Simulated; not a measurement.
Structure of amorphous Si$_{30}$N$_{40}$H$_{6}$ (periodic cell):

```xyz
76
Lattice="9.3589 0.0000 0.0000 0.0000 9.3589 0.0000 0.0000 0.0000 9.3589" Properties=species:S:1:pos:R:3 pbc="T T T"
Si     8.2493     0.6736     0.7490
Si     8.5340     4.6356     5.3708
Si     1.3944     3.7467     5.3071
Si     0.8894     8.7858     2.4577
Si     6.9128     8.3309     2.9254
Si     1.6745     0.6054     5.3702
Si     6.5305     8.8865     6.1734
Si     0.8345     6.2044     0.6985
Si     4.0547     8.7293     4.3821
Si     1.7425     6.5168     3.7206
Si     7.2281     3.3475     2.4975
Si     9.2074     3.8305     0.3727
Si     2.6036     1.6860     2.9132
Si     5.1386     3.3428     0.3888
Si     6.8327     5.9890     0.6867
Si     8.8916     8.0084     4.9481
Si     3.0518     1.0215     0.2987
Si     3.2675     5.8647     5.6536
Si     7.3140     2.4872     7.3830
Si     5.6162     8.4477     9.1272
Si     0.7207     1.9228     7.7960
Si     8.0459     6.9625     7.8619
Si     8.2942     5.8221     2.9091
Si     3.6259     8.4555     7.1917
Si     5.5011     4.4459     6.2595
Si     6.2850     2.2335     5.0727
Si     2.5379     3.9341     8.3426
Si     4.6770     5.7931     8.2138
Si     5.4972     0.9946     2.1749
Si     0.6323     8.5444     7.7943
N      2.4582     4.3327     6.6660
N      8.5803     2.4642     1.4873
N      3.5591     6.7260     7.2749
N      9.3201     0.5781     8.6769
N      0.9958     2.0277     6.0729
N      6.6530     8.1628     7.7590
N      6.4728     0.2654     0.8687
N      1.5318     2.8536     3.4856
N      4.0094     4.4052     9.0814
N      4.1966     1.9808     1.4118
N      5.2895     6.7664     0.2035
N      7.1133     3.5772     5.9459
N      2.0379     9.0713     6.8797
N      7.8606     4.3830     3.6788
N      0.7142     9.0594     4.2184
N      4.7928     8.8836     5.9395
N      7.0760     1.1713     6.2320
N      4.9590     5.6156     5.1519
N      7.2398     8.3216     4.6256
N      8.5845     9.0246     2.0686
N      8.0553     5.6318     6.7741
N      1.4721     7.1180     2.0678
N      0.2995     7.2260     8.8189
N      8.9012     8.0807     6.6108
N      8.7635     3.0948     8.1928
N      2.2429     5.0737     4.4149
N      4.8488     2.8902     5.6940
N      1.3676     4.6226     0.0912
N      6.3352     4.1973     1.2649
N      4.0497     9.2131     8.7626
N      5.9589     2.4565     8.4739
N      7.0252     6.7709     2.2815
N      8.8037     5.2759     1.3200
N      2.0417     0.5592     1.6971
N      6.3760     2.0578     3.2811
N      5.1828     8.9153     3.0257
N      9.2987     6.4695     4.1872
N      2.2194     2.2071     8.6714
N      2.9834     7.3963     4.5476
N      3.0972     0.8541     4.3196
H      1.4858     3.6802     2.8857
H      5.2730     1.8735     7.9765
H      7.7477     4.8931     7.4030
H      4.9714     5.3382     4.1666
H      3.8837     2.6272     5.5652
H      9.3008     2.2720     2.2269
```

Level of theory: PBE, scalar-relativistic without spin-orbit coupling (plane waves to 420 eV, PAW). The usual formal charges leave 6 electrons over, so the level spacing at the Fermi energy parts defect or band states and needn't be the band gap.

Preparation: random packing, a CHGNet melt and quench, and a DFT relaxation. N atoms were pushed apart under 1.9 Å during the dynamics, to hinder bonds among them. The hot cell started wider than the set density and was brought back towards it in steps. It is the lowest in DFT energy of 2 quenches. It is a model cell: composition and starting density were chosen by hand, and all elements were melted together. No dispersion term was used. Its density started from a set value of 2.85 and ended at 2.85 g/cm³. The quench (nominally 500 K/ps over its main leg) was far faster than any real one, so the model tends to hold more defects than a real film. A cell of this size samples the disorder only roughly. The volume was held where the preparation left it, at a PBE pressure of -0.4 GPa (tension). Stress components on the final sampling reach 7.1 GPa.

Bonds are counted up to Si-Si 2.60 Å, Si-N 2.32 Å, Si-H 1.70 Å, N-N 1.70 Å, N-H 1.26 Å, H-H 0.90 Å. Two cations that share two anions don't count as bonded, nor two that share one unless they lie closer than Si-Si 2.38 Å.

**Question.** Give the coordination numbers, mean bond lengths and angles.

**Answer.** 
```
Property                                                                                                        Value
---------------------------------  ----------------------------------------------------------------------------------
Mean coordination of Si by anions  3.97 (2 with 3, 27 with 4, 1 with 5); 4 close contacts or bonds to cations besides
Mean coordination of N                                                                     3.12 (35 with 3, 5 with 4)
Mean coordination of H                                                                                1.00 (6 with 1)
Mean Si-N bond                                                                  1.791 Å (spread 0.101 Å, 119 counted)
Mean N-H bond                                                                     1.025 Å (spread 0.013 Å, 6 counted)
Mean Si-Si bond                                                                   2.452 Å (spread 0.061 Å, 2 counted)
Bond angle at Si                                                                            mean 108.5°, spread 15.5°
Bond angle at N                                                                             mean 115.8°, spread 15.2°
```

**Question.** Which atoms depart from the most common coordination of their element?

**Answer.** Si2 has 5 (N51 1.79 Å, N44 1.84 Å, N42 1.86 Å, N67 2.31 Å, Si3 2.39 Å); Si3 has 5 (N56 1.81 Å, N31 1.82 Å, N35 1.92 Å, N38 2.03 Å, Si2 2.39 Å); Si18 has 5 (N48 1.78 Å, N56 1.79 Å, N33 1.86 Å, N69 1.91 Å, N31 2.01 Å); N32 has 4 (H76 1.05 Å, Si12 1.87 Å, Si11 1.91 Å, Si1 1.96 Å); N40 has 4 (Si29 1.80 Å, Si17 1.86 Å, Si14 1.95 Å, Si13 2.21 Å); N42 has 4 (Si26 1.80 Å, Si19 1.81 Å, Si25 1.86 Å, Si2 1.86 Å); N63 has 4 (Si23 1.76 Å, Si12 1.77 Å, Si8 1.78 Å, Si15 2.19 Å); N67 has 4 (Si23 1.75 Å, Si16 1.76 Å, Si10 1.86 Å, Si2 2.31 Å).
